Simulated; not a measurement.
## By hand: energy of the planar defects of cell A: its excess over the perfect crystal divided by two times its cross-section, so a mean of the two

We look at the energy of the planar defects of cell A: its excess over the perfect crystal divided by two times its cross-section, so a mean of the two. Reaction: 14 Rh (fcc) → cell A.

A: a periodic cell of Rh (fcc, Fm-3m) with two planar defects parallel to (111) (coherent twin boundary), composition Rh14, 6.4 Å² in cross-section and 31.0 Å long, its in-plane vectors held at the host's; spin state with PBE: run without spin.

Method: PAW, neutral cells at 0 K with nuclei at rest, on structures from PBE. The program runs with its default PAW set. Other levels take these structures. The lattices are those relaxed with PBE, so at other levels the solids can be strained, which adds to the spread. A dispersion term (D3(BJ), or D4 for r2SCAN) was computed beside these levels and is taken off wherever the name lacks it. The meshes may leave some tens of mJ/m² unsettled. Cell A has symmetry P6₃/mmc and got no random move, so less symmetric positions, which may lie lower, weren't tried. Values are rounded to 10 mJ/m².

Total energies of the cells in eV, at zero smearing width. They compare only within one column; the weights balance every element.

```
cell                                     atoms  weight        r2SCAN     r2SCAN+D4
---------------------------------------  -----  ------  ------------  ------------
A: Rh cell with planar defects on (111)     14      +1  -89813.62877  -89817.49440
Rh (fcc)                                     1     −14   -6415.26548   -6415.54163
```

r2SCAN: (-89813.62877) − 14 × (-6415.26548) = 0.0880 eV; dividing by 2 × 6.358 Å² and converting at 16.022 J/m² per eV/Å² gives about 110 mJ/m².

r2SCAN+D4: (-89817.49440) − 14 × (-6415.54163) = 0.0885 eV; dividing by 2 × 6.358 Å² and converting at 16.022 J/m² per eV/Å² gives about 110 mJ/m².
